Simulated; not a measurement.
Consider the following.

```yaml
crystal:
  lattice:
    - [3.96804, 0.00000, 0.00000]
    - [0.00000, 3.96804, 0.00000]
    - [0.00000, 0.00000, 4.06029]
  atoms:
    - { symbol: Nb, position: [0.50000, 0.50000, 0.44800] }
    - { symbol: K, position: [0.00000, 0.00000, 0.93328] }
    - { symbol: O, position: [0.50000, 0.50000, 0.90641] }
    - { symbol: O, position: [0.50000, 0.00000, 0.40915] }
    - { symbol: O, position: [0.00000, 0.50000, 0.40915] }
```

No spin polarisation.

A single point on KNbO3 with a change (pressure 0.3 GPa), its geometry relaxed with PBEsol.

Level of theory: r2SCAN, PAW, 500 eV (no spin-orbit coupling). Γ-centred 8×8×8 mesh, Fermi–Dirac width 0.05 eV.

### Question
Estimate the gap character.

### Answer
Indirect, A → Γ.

### Question
What band gap does the calculation give?

### Answer
2.01 eV.

Single points use the geometry relaxed with PBEsol. Load acts through the strain it causes; cell and atoms are relaxed under it. Whether these cells are dynamically stable was not tested. The cell was made from KNbO$_{3}$ (space group P4mm, No. 99) by this change: pressure 0.3 GPa. This is not the structure that KNbO3 has at room temperature and ambient pressure.
